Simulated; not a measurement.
Start from P in the black-P type structure (space group Cmce, No. 64; layered, stacked along the Cartesian y axis).

```xyz
4
Lattice="1.6511 -5.3454 0.0000 1.6511 5.3454 0.0000 0.0000 0.0000 4.4667" Properties=species:S:1:pos:R:3 pbc="T T T"
P      1.6511     1.0592     2.6134
P      1.6511    -1.0592     1.8532
P      1.6511    -4.2862     4.0865
P      1.6511     4.2862     0.3801
```

Calculations: r2SCAN+rVV10, no spin-orbit coupling.

One change was made to it. Results:

```json
[
 {"quantity": "density", "base": "2.61 g/cm³", "after": "20.56 g/cm³"},
 {"quantity": "band gap", "base": "zero", "after": "zero"},
 {"quantity": "shortest interatomic distance", "base": "2.213 Å", "after": "2.588 Å"}
]
```

### Question
Which change produced these results?
A) P → Pt
B) P → As
C) P → Sb

### Answer
A, P → Pt. For comparison, the density in the other runs: P → Sb gives 6.33 g/cm³; P → As gives 5.29 g/cm³.

With Sb present, leaving out spin-orbit coupling can change the band edges. Whether these cells are dynamically stable was not tested. As relaxed here, Pt and Sb are hypothetical phases, not in the database extracts checked. All final runs are without spin polarisation. Pt (to Fmmm) changed shape or symmetry markedly on relaxing and may have left the parent's structure type. Gaps under 0.05 eV, about the width of the smearing, are given as zero. This is not the structure that As has at room temperature and ambient pressure. A zero or small gap of P can be the functional's error rather than a property of the material.
